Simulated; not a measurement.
Bi2Te3 on CdI2 (CdI2 octahedral (1T); facing atoms over hollows or bridges; layers strained to one cell), space group P3m1.

```xyz
8
Lattice="4.2465 0.0000 0.0000 -2.1232 3.6776 0.0000 0.0000 0.0000 31.9400" Properties=species:S:1:pos:R:3 pbc="T T T"
I      2.1232     1.2259     8.8055
Cd     0.0000     0.0000    10.5388
I      0.0000     2.4517    12.2733
Te     0.0000     0.0000    15.4677
Bi     0.0000     2.4517    17.2549
Te     2.1232     1.2259    19.3481
Bi     0.0000     0.0000    21.4407
Te     0.0000     2.4517    23.2311
```

Computed with PBE+D3(BJ) (plane waves to 420 eV, PAW). Spin–orbit coupling is left out; with elements this heavy it can move edges by tenths of an eV. Its k-point mesh 9×9×1, Fermi–Dirac width 0.01 eV. A dipole correction is on.

Question: List the levels next to the gap at Γ of this cell's own (folded) zone, from the top of the valence band (the table ends after a fixed count of bands, which can cut a degenerate set).

Answer: 
```
band  E − E_v (eV)
----  ------------
v4          -0.743
v3          -0.277
v2          -0.212
v1          -0.212
c1           1.254
c2           1.670
c3           1.670
c4           1.951
```
